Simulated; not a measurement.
Output of an unnamed-code run (abridged):

```
WARN dft: RAYON_NUM_THREADS=1 ignored (pool sized by the plan → 1); use --threads N
Pseudopotentials: kind: paw
Pseudopotential: Tl, paw, valence charge 13
Pseudopotential: I, paw, valence charge 17
Crystal: 2 atoms, lattice volume = 77.276 Å³
Basis set: ecut = 420 eV, 1503 PW (Γ)
Bands: 19, of which v1, the nominal top of the filled ones, is band 15 counted from 1 (14 counted from 0)
Symmetry: 8 space group operations
Space group: P4mm (ITA 99), of the structure as read, at distance tolerance 4.3e-5 Å
k-points: 40 of 216 (time reversal used)
PAW frozen core: Tl, regenerated for the run's functional, and the local potential with it
PAW frozen core: I, regenerated for the run's functional, and the local potential with it
Initial density: superposition of atomic densities (neutral atoms: chi_scale 0, normalization atom), corrected by the library's trained network
Initial wavefunctions: pseudopotential atomic-orbital guess
Eigensolver: davidson
Functional: x = slater, c = lda
SCF iter   1: F=—  HF=-18503.421084 eV  |F-HF|=—  |Δ(HF+E_count)|=         —  Δρ=4.03e-3  dr2=1.11e-2  ethr=1.77e-3  ⟨swp⟩=5.0  Hψ=3231  notcnv=0  defer=70
all-band conjugate gradients solve this SCF's bands
preconditioner: auto → Resta (q_TF=auto, 2.330 Å⁻¹)
SCF iter   2: F=—  HF=-18503.416233 eV  |F-HF|=—  |Δ(HF+E_count)|=   4.85e-3  Δρ=2.04e-3  dr2=2.60e-3  ethr=3.70e-5  ⟨swp⟩=2.1  Hψ=1500  notcnv=0  defer=74
SCF iter   3: F=—  HF=-18503.415601 eV  |F-HF|=—  |Δ(HF+E_count)|=   6.32e-4  Δρ=3.76e-4  dr2=1.09e-4  ethr=8.67e-6  ⟨swp⟩=2.7  Hψ=1323  notcnv=0  defer=76
SCF iter   4: F=—  HF=-18503.415565 eV  |F-HF|=—  |Δ(HF+E_count)|=   3.59e-5  Δρ=1.17e-4  dr2=1.73e-5  ethr=3.64e-7  ⟨swp⟩=2.0  Hψ=1360  notcnv=0  defer=74
SCF iter   5: F=—  HF=-18503.415562 eV  |F-HF|=—  |Δ(HF+E_count)|=   3.25e-6  Δρ=2.55e-5  dr2=4.30e-7  ethr=5.78e-8  ⟨swp⟩=2.6  Hψ=1199  notcnv=0  defer=69
SCF iter   6: F=-18503.415562 eV  HF=-18503.415562 eV  |F-HF|=3.22e-9  |Δ(HF+E_count)|=   1.38e-7  Δρ=6.55e-6  dr2=3.15e-8  ethr=3.33e-10  ⟨swp⟩=9.1  Hψ=4341  notcnv=0
SCF 1 converged in 6 iterations: F = -18503.415562 eV  dr2 = 3.15e-8
SCF converged after 6 iterations
Free energy (F): -18503.415562 eV
Harris-Foulkes:  -18503.415562 eV  (|F-HF|=3.22e-9)
Internal energy: -18503.415562 eV  (E = F + TS)
E sigma→0 (E₀):  -18503.415562 eV
Fermi energy:    5.344836 eV
--- Per-component energies (eV) ---
  E_band       = -415.556247
  E_kinetic    = 519.908428
  E_local      = -2956.450416  (includes V_loc(G=0)·N_el)
  E_nonlocal   = 236.041678
  E_hartree    = 1373.332654
  E_xc         = -355.549596
  E_vxc        = -270.628652  (∫ρ·V_xc dr)
  E_paw        = -14525.841250  (= ΣΔE_a)
  E_vpaw       = -691.085584  (= ΣTr[D̂ρ^β])
  E_aug_tail   = 0.000100  (compensation charges beyond the density's cutoff)
  E_ewald      = -2795.496814
  E_core_change = 0.639654  (= ΣΔE_core)
  E_smearing   = -0.000000  (= −TS)
  E_closure    = -0.000000  (closes the sum)
  Σ components = -18503.415562   (vs F -18503.415562, Δ=0.00e0)
--- Forces (eV/Å), atoms counted from 1 ---
  atom   1  Tl    -0.00000000     0.00000000     0.00983876
  atom   2  I      0.00000000     0.00000000    -0.00986169
  max |Σ_I F_I| component: 2.29e-5 eV/Å
--- Stress (GPa, compression-positive) ---
       -2.756917       0.000000      -0.000000
        0.000000      -2.756917       0.000000
       -0.000000       0.000000      -2.749435
  P = ⅓ Tr σ = -2.7544 GPa (-27.544 kbar)
  The stress holds the Pulay correction. Without it, at fixed plane waves, as pw.x and ABINIT print it: P = -2.7816 GPa
--- Band table (eV; the first three rows and the last of 40) ---
  k-point 0: bands = ["-38.1964", "-38.1963", "-38.1963", "-38.1961", "-38.1959", "-6.3137", "-4.8692", "-4.8689", "-4.7749", "-4.7749", "-4.7747", "0.7361", "4.4614", "4.4614", "4.4648", "11.0631", "11.1206", "11.5064", "11.5064"]
  k-point 1: bands = ["-38.1964", "-38.1963", "-38.1963", "-38.1961", "-38.1957", "-6.2423", "-4.8676", "-4.8498", "-4.7834", "-4.7834", "-4.7740", "0.5175", "4.4938", "4.5870", "4.5870", "9.8551", "11.1023", "11.1023", "11.2837"]
  k-point 2: bands = ["-38.1964", "-38.1964", "-38.1964", "-38.1961", "-38.1955", "-6.0883", "-4.8650", "-4.8118", "-4.8005", "-4.8005", "-4.7726", "0.0631", "4.8080", "4.8704", "4.8704", "8.0456", "10.3143", "10.3143", "11.7288"]
  k-point 39: bands = ["-38.1966", "-38.1965", "-38.1965", "-38.1953", "-38.1951", "-5.6222", "-4.8494", "-4.8494", "-4.8477", "-4.7379", "-4.7376", "1.7552", "3.7153", "3.7153", "3.7190", "6.9524", "6.9565", "6.9565", "17.5724"]
```

The structure:

```
CELL_PARAMETERS angstrom
      4.25940     0.00000     0.00000
      0.00000     4.25940     0.00000
      0.00000     0.00000     4.25940
ATOMIC_POSITIONS crystal
  Tl 0.00000 0.00000 0.01174
  I  0.50000 0.50000 0.50000
```

Problem. Reconstruct the input of this run.

Solution. Other spellings and defaults could give the same log, and not every line can be read from it. The input that was run (DFT, LDA (PW92), plane waves, default PAW files made with PBE):

Unnamed-code input:
```yaml
# TlI
crystal:
  lattice:
    - [4.259401, 0.000000, 0.000000]
    - [0.000000, 4.259401, 0.000000]
    - [0.000000, 0.000000, 4.259401]
  atoms:
    - { symbol: Tl, position: [0.000000, 0.000000, 0.011739] }
    - { symbol: I, position: [0.500000, 0.500000, 0.500000] }
basis:
  ecutwfc: 420.0
kpoints:
  mp_grid: { grid: [6, 6, 6] }
hamiltonian:
  xc: lda
  pseudopotentials: { kind: paw }
scf:
  occupations: { method: fixed }
output:
  forces: true
  eigenvalues: true
  stress: true
```

The starting cell comes from a database of computed structures (which also holds hypothetical and non-ambient phases and stackings), without a prior relaxation at this level. Its lattice was rescaled by up to half a per cent. One atom was moved a little off its site on purpose. Spin-orbit coupling is off. The unnamed code's pressure includes its estimate of the finite-basis (Pulay) stress.

The unnamed code is an electronic-structure program.
